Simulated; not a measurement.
# MgO₂H₂ (P-3m1, No. 164)

These are PBE-D3(BJ) (PAW) values and carry that method's errors.

Cell: relaxed at this level.

```
Item                             Value
-------------------------  -----------
interlayer binding energy  36.9 meV/Å²
layer repeat distance          4.609 Å
gap between the layers         0.590 Å
```

Computed values are for the static lattice.

Cost on a shared machine: roughly 90 core-seconds.

The program is a first-principles code.
